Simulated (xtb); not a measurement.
xtb 6.7.1, GFN2-xTB: [CH2]N(CC)[SiH2]N(CC)CC, charge 0, multiplicity 2, 29 atoms. The geometry is a generated start, not checked to be a minimum at this level.

```
Item                                                                                                           Result
------------------------  -------------------------------------------------------------------------------------------
method                                                                                                       GFN2-xTB
--acc                                                                                                     1 (default)
--etemp (K)                                                                                             300 (default)
detailed input (--input)  none: ANC optimiser, Lindh (1995) Hessian, microcycle=20, maxdispl=1.0, hlow=0.01 (default)
basis functions                                                                                                    65
valence electrons                                                                                                  61
```

```xyz
29

C      1.5868    -1.4165     1.2961
N      1.7003    -0.1569     0.7687
C      2.8851     0.0976    -0.0089
C      2.7659    -0.4079    -1.4456
Si     0.3637     0.9488     0.7948
N     -0.9663     0.3798    -0.1347
C     -0.9836    -0.9164    -0.7818
C     -1.9036    -1.9212    -0.0869
C     -2.1329     1.1926    -0.4132
C     -2.4009     2.2515     0.6428
H      0.7529    -1.6065     1.9405
H      2.4735    -2.0158     1.3901
H      3.7360    -0.3930     0.4765
H      3.0684     1.1729    -0.0165
H      3.6917    -0.2270    -1.9862
H      2.5614    -1.4768    -1.4491
H      1.9519     0.1040    -1.9543
H      0.9286     2.1895     0.2497
H     -0.0021     1.0751     2.2147
H     -1.2903    -0.7983    -1.8293
H      0.0291    -1.3165    -0.7638
H     -2.9466    -1.6188    -0.1446
H     -1.6251    -2.0059     0.9598
H     -1.8032    -2.8962    -0.5567
H     -3.0099     0.5403    -0.4786
H     -2.0161     1.6829    -1.3930
H     -1.5737     2.9504     0.7079
H     -3.3041     2.8012     0.3869
H     -2.5368     1.7872     1.6146
```

Charge 0 and multiplicity 2 are set for this test and not shown to be the ground state. GFN-xTB has no spin term: --uhf 1 sets the occupations alone.

The structure is relaxed from this start with --opt LEVEL for the levels crude, sloppy, loose, lax, normal, tight, vtight, extreme, once each. Up to the end of the extreme run atoms move by at most 1.0 Å along an axis.

Problem. Choose the cheapest level whose final energy lies within 20 meV of that of extreme.

Solution. normal: 34 cycles against 44, ending 0.22 meV above.

| level | cycles | energy above the extreme run (meV) | gradient norm (eV/Å) |
|---|---|---|---|
| crude | 1 | 85 | 0.085 |
| sloppy | 1 | 85 | 0.085 |
| loose | 1 | 85 | 0.085 |
| lax | 1 | 85 | 0.085 |
| normal | 34 | 0.22 | 0.025 |
| tight | 37 | 0.11 | 0.013 |
| vtight | 43 | under 0.01 | 0.0037 |
| extreme | 44 | — | 0.0017 |
